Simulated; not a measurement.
Start from TiAl₃ (space group I4/mmm, No. 139; a = 3.848 Å, c = 8.613 Å; relaxed with 0.1 eV smearing). Axes: x, y, z lie along a, b, c of the conventional cell.

All numbers come from DFT with PBE, PAW potentials and a 420 eV plane-wave cutoff, no spin-orbit coupling.

Strains are applied to the cell and any free atomic positions relax; under biaxial strain the out-of-plane vector relaxes too; under stress the whole cell relaxes.

One change was made to it. Results:

```tsv
quantity	base	after
energy relative to the base (free energy F)	0 meV/atom	+17 meV/atom
shortest interatomic distance	2.721 Å	2.708 Å
```

Q: Which of these changes matches the shifts?
(A) uniaxial stress, 8 GPa compression along z
(B) biaxial strain −2.69 %, plane normal [001], relaxed out of plane
(C) isotropic strain +5.74 %
(D) tensor shear ε_yz = −3.02 %
(E) isotropic strain +4.74 %

A: D, tensor shear ε_yz = −3.02 %. For comparison, the energy relative to the base in the other runs: isotropic strain +5.74 % gives +131 meV/atom; isotropic strain +4.74 % gives +92 meV/atom; biaxial strain −2.69 %, plane normal [001], relaxed out of plane gives +20 meV/atom; uniaxial stress, 8 GPa compression along z gives +15 meV/atom.

Beyond what the load breaks, stability against distortions was not tested. All final runs are without spin polarisation.
